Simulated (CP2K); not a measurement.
CP2K 2026.2, DFT, PBE, Gaussian and plane waves, DZVP-MOLOPT bases, GTH-PBE potentials: InPd, atoms displaced (from the phase in space group 221, mp-21215), 2 atoms. Basis and mesh were picked for this test and aren't claimed converged.

```yaml
cell: 3.27, 3.27, 3.27 Å; 90, 90, 90°
distance_to_the_nearest_atom: 2.80 to 2.80 Å
task: scf
basis: Pd=DZVP-MOLOPT-SR-GTH-q18 In=DZVP-MOLOPT-SR-GTH-q13
GLOBAL/RUN_TYPE: ENERGY_FORCE
GLOBAL/PRINT_LEVEL: LOW
QS/METHOD: GPW
QS/EPS_DEFAULT: 1e-12
MGRID/CUTOFF: 400 Ry
MGRID/REL_CUTOFF: 50 Ry
SCF/SCF_GUESS: ATOMIC
SCF/EPS_SCF: 1e-06
SCF/MAX_SCF: 150
SCF/DIAGONALIZATION/ALGORITHM: STANDARD
SCF/ADDED_MOS: 6
SCF/SMEAR/METHOD: FERMI_DIRAC
SCF/SMEAR/ELECTRONIC_TEMPERATURE: [K] 1000
KPOINTS/SCHEME: MONKHORST-PACK 6 6 6
KPOINTS/GAMMA_CENTERED: T
GLOBAL/PREFERRED_DIAG_LIBRARY: ELPA (default)
MGRID/NGRIDS: 4 (default)
basis_functions: 50
```

One run each.

All on 2 ranks. Base settings, kept where nothing else is said: SCF/MIXING/METHOD = BROYDEN_MIXING, SCF/MIXING/ALPHA = 0.15, SCF/MIXING/NBUFFER = 8, SCF/MIXING/BETA = 0.5 (default). The settings tried:
- SCF/MIXING/BETA = 0.25
- SCF/MIXING/METHOD = PULAY_MIXING
- SCF/MIXING/BETA = 1.5
- SCF/MIXING/BETA = 1
- SCF/MIXING/NBUFFER = 20
- SCF/MIXING/NBUFFER = 2
- SCF/MIXING/ALPHA = 0.02
- SCF/MIXING/BETA = 2.5
- SCF/MIXING/NBUFFER = 4
- SCF/MIXING/ALPHA = 0.3
- SCF/MIXING/ALPHA = 0.6
- SCF/MIXING/METHOD = KERKER_MIXING
- SCF/MIXING/METHOD = DIRECT_P_MIXING, SCF/MIXING/NBUFFER = not set
- SCF/MIXING/ALPHA = 0.8
- the base settings

Q: Predict which of these converge in the fewest SCF steps.

A: Fewest SCF steps, with those close behind: SCF/MIXING/ALPHA = 0.8 (10); SCF/MIXING/METHOD = PULAY_MIXING (11); SCF/MIXING/ALPHA = 0.6 (11); SCF/MIXING/ALPHA = 0.3 (12); SCF/MIXING/BETA = 0.25 (12); SCF/MIXING/BETA = 1 (13). Most among those that reach the base run's result: SCF/MIXING/METHOD = KERKER_MIXING (56). All converged.

| setting | SCF steps | end |
|---|---|---|
| SCF/MIXING/ALPHA = 0.8 | 10 | converged |
| SCF/MIXING/METHOD = PULAY_MIXING | 11 | converged |
| SCF/MIXING/ALPHA = 0.6 | 11 | converged |
| SCF/MIXING/ALPHA = 0.3 | 12 | converged |
| SCF/MIXING/BETA = 0.25 | 12 | converged |
| SCF/MIXING/BETA = 1 | 13 | converged |
| the base settings | 14 | converged |
| SCF/MIXING/NBUFFER = 20 | 14 | converged |
| SCF/MIXING/BETA = 1.5 | 15 | converged |
| SCF/MIXING/NBUFFER = 4 | 15 | converged |
| SCF/MIXING/NBUFFER = 2 | 15 | converged |
| SCF/MIXING/ALPHA = 0.02 | 17 | converged |
| SCF/MIXING/BETA = 2.5 | 19 | converged |
| SCF/MIXING/METHOD = DIRECT_P_MIXING, SCF/MIXING/NBUFFER = not set | 26 | converged |
| SCF/MIXING/METHOD = KERKER_MIXING | 56 | converged |
